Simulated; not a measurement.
Consider CdS in the zinc blende structure (space group F-43m, No. 216; a = 5.8242 Å). Axes: x, y, z lie along the cube axes.

Computed with PBEsol/PAW, no spin-orbit coupling.

Base values:

The valence-band top at Γ comes out as 0.00, 0.00, 0.00 eV.

One thing is altered: tensor shear ε_xy = +0.86 % (engineering shear γ = 0.0172); the atoms relax in the strained cell.

Q: What happens to the largest internal atomic displacement, energy relative to the base, valence-band top at Γ and stress?

A: The largest internal atomic displacement amounts to 0.011 Å; the energy rises by 0.6 meV/atom; the valence-band top at Γ (three highest levels, from the VBM) goes from 0.00, 0.00, 0.00 eV to 0.00, -0.03, -0.07 eV; the stress (xx, yy, zz, yz, xz, xy; compression positive) amounts to (0.00, 0.00, 0.00, 0.00, 0.00, -0.45) GPa.

The levels and masses belong to the bands next to the band gap. No phonon test of stability was made.
